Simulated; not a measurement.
## Defect calculation: H interstitial started on O in spinel MgAl2O4

The numbers are results of PBE, PAW (plane waves to 420 eV), not measurements. A 1×1×1 supercell of 56 sites was used; the energies come from a 2×2×2 Γ-centred sampling of its zone. Site at the start: bound to O, open side. Finite-size correction: monopole term and site-potential alignment. Dielectric constants: PBE linear response of the host. These values are not converged in cell size to better than tenths of an eV.  Spin–orbit coupling is left out. Each state is the lowest found from its start.

The name describes the start; the neighbours show where the added atom ended.

```tsv
charge	moment (μB)	point group	largest move off a lattice site (Å)	neighbours of the added atom at the end (Å)	image correction with alignment (eV)
+1	not spin-polarised	C1	0.26	O 1.00, O 1.79, Al 2.00, Mg 2.11	0.31
0	1.0	near Cs	0.06	Mg 1.84, Mg 1.84	0.00
−1	not spin-polarised	D3d	0.11	Mg 1.67, Mg 1.67	0.25
```

Point groups are those of the whole cell at tolerances of 0.03 and 0.1 Å ("near" where only the looser one holds); none is given for unsettled states.

Transition levels above the valence-band maximum: ε(+1/0) = 4.31 eV; ε(0/−1) = 3.43 eV. On the lower envelope of the bound states, inside the gap: (+1/−1) at 3.87 eV; the others aren't thermodynamic.

Flagged in the runs: a host whose relaxation on this sampling wasn't shown to rest, a strain field that reaches the edge of the cell.
